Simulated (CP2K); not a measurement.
Worked example: self-consistent single point of a sheet of CdI2 (3 atoms in the cell) in CP2K.

Computed with PBEsol, GPW, DZVP-MOLOPT-SR-GTH basis, GTH-PBE potentials (GTH_POTENTIALS) in CP2K.

```xyz
3
Lattice="4.2400 0.0000 0.0000 -2.1200 3.6719 0.0000 0.0000 0.0000 17.4474" Properties=species:S:1:pos:R:3 pbc="T T T"
Cd     0.0240    -0.0394     8.7683
I     -0.0015     2.4497    10.3331
I      2.0975     1.2616     7.0697
```

Reference input (self-consistent single point, DFT PBE, GPW, DZVP-MOLOPT-SR-GTH basis, GTH-PBE potentials (GTH_POTENTIALS)): CUTOFF = 500 Ry; REL_CUTOFF = 50 Ry; SMEAR/METHOD = FERMI_DIRAC; ELECTRONIC_TEMPERATURE = 1160.45 K; KPOINTS/SCHEME = MONKHORST-PACK 6 6 1; GAMMA_CENTERED = T; XC_FUNCTIONAL = PBE; Cd/BASIS_SET = DZVP-MOLOPT-SR-GTH-q12; Cd/POTENTIAL = GTH-PBE-q12; I/BASIS_SET = DZVP-MOLOPT-SR-GTH-q7; I/POTENTIAL = GTH-PBE-q7; METHOD = GPW. This run's input differs from it in these lines:

```diff
@@ -44,3 +44,6 @@
     &XC
-      &XC_FUNCTIONAL PBE
+      &XC_FUNCTIONAL
+        &PBE
+          PARAMETRIZATION PBESOL
+        &END PBE
       &END XC_FUNCTIONAL
```

Output, abridged:

```
 SCF WAVEFUNCTION OPTIMIZATION

  Step     Update method      Time    Convergence         Total energy    Change
     1 NoMix/Diag. 0.30E+00      -     1.62320417       -69.0525108320 -6.91E+01
     2 Broy./Diag. 0.30E+00      -     0.03218958       -69.1718943443 -1.19E-01
     3 Broy./Diag. 0.30E+00      -     0.08880653       -69.0304176263  1.41E-01
     4 Broy./Diag. 0.30E+00      -     0.01141884       -68.9629247524  6.75E-02
     5 Broy./Diag. 0.30E+00      -     0.00337553       -68.9655013770 -2.58E-03
     6 Broy./Diag. 0.30E+00      -     0.00278093       -68.9486913557  1.68E-02
   [... 19 lines left out ...]
    26 Broy./Diag. 0.30E+00      -     0.00000018       -68.9219187305  4.03E-07
    27 Broy./Diag. 0.30E+00      -     0.00000021       -68.9219194738 -7.43E-07
    28 Broy./Diag. 0.30E+00      -     0.00000012       -68.9219199940 -5.20E-07
    29 Broy./Diag. 0.30E+00      -     0.00000004       -68.9219199643  2.97E-08
  *** SCF run converged in    29 steps ***

  Overlap energy of the core charge distribution:               0.00000000018471
  Self energy of the core charge distribution:               -123.22413404304405
  Core Hamiltonian energy:                                     33.98395878170793
  Hartree energy:                                              31.34288114288525
  Exchange-correlation energy:                                -11.02462576787542
  Electronic entropic energy:                                  -0.00000007819145
  Fermi energy:                                                -0.05799173729968

  Total energy:                                               -68.92191996433297
  Total energy (extrapolated to T->0):                        -68.92191992523725

   [... lines left out ...]

 STRESS| Analytical stress tensor [bar]
 STRESS|                        x                   y                   z
 STRESS|      x        8.16337703968E+03  -2.15825789913E+02   1.62709754156E+01
 STRESS|      y       -2.15825789913E+02   7.77008097381E+03   4.54775165789E+02
 STRESS|      z        1.62709754156E+01   4.54775165789E+02   1.13203635049E+04
 STRESS| 1/3 Trace                                             9.08460717281E+03
```

The run converged in 29 iterations. Against the reference run the largest force goes from 1.078 to 0.828 eV/Å and the gap on the mesh goes from 2.689 to 2.571 eV.

The starting cell was generated: these elements placed on a structure prototype, without a prior relaxation; it need not be a known phase or ordering of this composition. Its atoms were displaced at random. Spin-orbit coupling is off. Values carry the incompleteness of an atom-centred basis. The potentials were made for another functional than the one used.

Cost on one core of a shared machine: roughly 50 s.
